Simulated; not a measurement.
The parent structure is MgS in the rock salt structure (space group Fm-3m, No. 225; a = 5.230 Å). Axes: x, y, z lie along the cube axes.

Level of theory: DFT with PBE, PAW potentials and a 420 eV plane-wave cutoff, scalar-relativistic without spin-orbit coupling.

The change: the cell is compressed by 1.00 % along z with no lateral relaxation; the atoms relax in the strained cell.

### Question
Predict the stress tensor and what it implies for the stiffness.

### Answer
Stress of the strained cell less that of the base (GPa, compression positive):
```
   0.43    0.00    0.00
   0.00    0.43    0.00
   0.00    0.00    1.47
```

Then −Δσ_ii/ε with ε = -0.0100 gives relaxed-ion elastic constants: C33 ≈ 147 GPa, C13 ≈ 43 GPa and C23 ≈ 43 GPa.

Stability against distortions was not tested.
